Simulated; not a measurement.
# Zr2Ni: response to strain

Base system: Zr$_{2}$Ni (space group I4/mcm, No. 140; a = 6.423 Å, c = 5.146 Å; non-magnetic). Axes: x, y, z lie along a, b, c of the conventional cell.

Strains are applied to the cell and any free atomic positions relax; under biaxial strain the out-of-plane vector relaxes too.

All numbers come from PBEsol, scalar-relativistic without spin-orbit coupling.

Notes on the quantities. energy relative to the base: free energy F; pressure: mean of the normal stresses, compression positive.

```tsv
change	energy relative to the base	shortest interatomic distance	pressure
base	0 meV/atom	2.573 Å	0.0 GPa
biaxial strain −3.36 %, plane normal [001], relaxed out of plane	+27 meV/atom	2.680 Å	4.8 GPa
biaxial strain +1.19 %, plane normal [001], relaxed out of plane	(withheld)	(withheld)	(withheld)
isotropic strain +5.61 %	+174 meV/atom	2.717 Å	-15.5 GPa
uniaxial strain ε_zz = −4.64 %	+23 meV/atom	2.454 Å	6.5 GPa
```

Problem. Fill in the withheld entries from the trend.

Solution. 
- biaxial strain +1.19 %, plane normal [001], relaxed out of plane, energy relative to the base: +3.1 meV/atom
- biaxial strain +1.19 %, plane normal [001], relaxed out of plane, shortest interatomic distance: 2.540 Å
- biaxial strain +1.19 %, plane normal [001], relaxed out of plane, pressure: -1.5 GPa

A biaxial case was relaxed in a doubled cell and then solved in the primitive one. Without a gap, meshes like the base's 12×12×12 leave anisotropic stresses uncertain by several tenths of a GPa, and small strain energies with them. No phonon test of stability was made. Seeded moments were not kept for the base. All final runs are without spin polarisation.
